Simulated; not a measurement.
Consider the energy of one form of WO3 over another. The value is E(A) − E(B), in meV per atom.

A: WO3 (Pbca), 32 atoms in the cell; this is a cell whose start was taken from, or built on, an entry of a structure database, and that this text hasn't matched to a measured one; spin state with PBE: run without spin, k-point mesh 5×5×5 on the run's own vectors.
```
WO3
1.0
    0.00000    -7.52410     0.00000
   -7.72129     0.00000    -0.01193
    0.01280     0.00000    -7.86872
W O
8 24
Direct
  0.75486   0.52734   0.77970
  0.24514   0.47266   0.22030
  0.25486   0.47266   0.72030
  0.74514   0.52734   0.27970
  0.75499   0.02730   0.72030
  0.24501   0.97270   0.27970
  0.25499   0.97270   0.77970
  0.74501   0.02730   0.22030
  0.76330   0.01130   0.99640
  0.23670   0.98870   0.00360
  0.26330   0.98870   0.50360
  0.73670   0.01130   0.49640
  0.76289   0.51132   0.50363
  0.23711   0.48868   0.49637
  0.26289   0.48868   0.99637
  0.73711   0.51132   0.00363
  0.00078   0.00034   0.73655
  0.99922   0.99966   0.26345
  0.50078   0.99966   0.76345
  0.49922   0.00034   0.23655
  0.50077   0.49903   0.73696
  0.49923   0.50097   0.26304
  0.00077   0.50097   0.76304
  0.99923   0.49903   0.23696
  0.24985   0.74182   0.75340
  0.75015   0.25818   0.24660
  0.74985   0.25818   0.74660
  0.25015   0.74182   0.25340
  0.24919   0.24179   0.74658
  0.75081   0.75821   0.25342
  0.74919   0.75821   0.75342
  0.25081   0.24179   0.24658
```

B: WO3 (P2₁/c), 16 atoms in the cell; this is a cell whose start was taken from, or built on, an entry of a structure database, and that this text hasn't matched to a measured one; spin state with PBE: run without spin, k-point mesh 8×6×6 on the run's own vectors.
```
WO3
1.0
    0.00000    -5.36166     0.00000
   -5.38239     0.00000    -0.06318
    0.11298     0.00000    -7.87369
W O
4 12
Cartesian
 -1.31816  -3.91054  -2.23545
 -3.95124  -1.45112  -5.70143
 -4.00774  -1.22971  -1.76458
 -1.26167  -4.13195  -6.17229
 -2.65517  -5.31399  -6.06593
 -2.61423  -0.04767  -1.87094
 -2.55774  -2.63316  -5.80779
 -2.71167  -2.72850  -2.12908
 -3.92226  -1.49918  -7.89119
 -1.34715  -3.86247  -0.04568
 -1.29066  -4.18001  -3.98253
 -3.97875  -1.18164  -3.95434
 -5.33807  -5.34428  -1.90371
  0.06866  -0.01738  -6.03317
  0.01217  -2.66345  -2.09632
 -5.28158  -2.69821  -5.84056
```

Computed with an electronic-structure code (plane waves, PAW), the program's default PAW set, cutoff 420 eV. The structures are at rest with PBE; other levels are single points on them. HSE06 runs on coarser k-point meshes, mended by the PBE difference between the two meshes. Neutral cells; Fermi-Dirac smearing of at most 0.05 eV in the solids, energies taken to zero width. The lattices are those relaxed with PBE, so at other levels the solids can be strained. Larger cells are relaxed from a start prepared with the learned potential CHGNet, on a coarser mesh till forces fall under 0.03 eV/Å, which some starts already meet. A dispersion term (D3(BJ), or D4 for r2SCAN) was computed beside these levels and is taken off wherever the name lacks it. Static lattices, no vibrational contributions. The structures are the rest points that the relaxations reached, not proven lowest. The runs are scalar-relativistic, without spin-orbit coupling. No Hubbard U is applied.

### Question
Estimate the value that HSE06 returns for this input.

### Answer
-2 meV/atom for A less B, too close to call.

The program is a code for electronic structure.
